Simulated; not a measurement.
HgS: response to strain

Base system: HgS in the zinc blende structure (space group F-43m, No. 216; a = 5.876 Å).

Strains are applied to the cell and any free atomic positions relax.

All numbers come from PBEsol (PAW, scalar-relativistic without spin-orbit coupling).

Candidates:
(a) isotropic strain −2.50 %
(b) isotropic strain −3.00 %
(c) isotropic strain +1.50 %

Notes on the quantities. energy relative to the base: free energy F.

**Question.** Order them by energy relative to the base, lowest first.

**Answer.** (c) isotropic strain +1.50 % (+9.1 meV/atom), (a) isotropic strain −2.50 % (+30 meV/atom), (b) isotropic strain −3.00 % (+44 meV/atom)

A case with no gap was solved on a k-mesh chosen for an insulator, which is coarse for it. Whether these cells are dynamically stable was not tested. The final runs are not spin-polarised.
